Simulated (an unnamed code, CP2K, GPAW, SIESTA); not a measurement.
**One structure in several programs: BaS3 (P-42_1m, 8 atoms in the cell)**

Band-structure calculation.

```
CELL_PARAMETERS angstrom
      6.95196     0.00000     0.00000
      0.00000     6.95196     0.00000
      0.00000     0.00000     4.21601
ATOMIC_POSITIONS crystal
  Ba 0.50000 0.50000 0.00000
  Ba 0.00000 0.00000 0.00000
  S  0.67788 0.82212 0.47519
  S  0.82212 0.32212 0.52481
  S  0.32212 0.17788 0.47519
  S  0.17788 0.67788 0.52481
  S  0.50000 0.00000 0.21151
  S  0.00000 0.50000 0.78849
```

Shared settings, as the unnamed code writes them: kpoints.mp_grid.grid = 3 3 5; scf.occupations.method = fermi_dirac; scf.occupations.width = 0.05 eV. Potentials and cutoffs stand in the table.

```
code                                                                                                                            model  gap along the path (eV)  smallest direct gap (eV)       cutoff
------  -----------------------------------------------------------------------------------------------------------------------------  -----------------------  ------------------------  -----------
unnamed                                                                                               PBEsol, PAW files made with PBE                     1.33                      1.38      default
SIESTA  GGA PBEsol, numerical atomic orbitals DZP, PseudoDojo PBEsol standard norm-conserving potentials (rewritten from UPF to PSML)                     1.95                      2.00  grid 300 Ry
CP2K                                                       PBEsol, GPW, DZVP-MOLOPT-SR-GTH basis, GTH-PBE potentials (GTH_POTENTIALS)                     1.28                      1.33  grid 500 Ry
GPAW                                                                            PBEsol, GPAW PAW datasets PBEsol (made by gpaw-setup)                     1.30                      1.33       550 eV
```

The spread over the programs that give each value: gap along the path within 0.67 eV; smallest direct gap within 0.67 eV.

SIESTA and CP2K use small atom-centred bases, whose incompleteness enters pressures, forces and empty levels differently from a plane-wave cutoff.

In the gap along the path, SIESTA stands apart from the plane-wave programs.

The starting cell comes from a database of computed structures (which also holds hypothetical and non-ambient phases and stackings), without a prior relaxation at this level.

Left out of this page: Quantum ESPRESSO (not drawn, or without a comparable value).

Keys are those of the unnamed code.
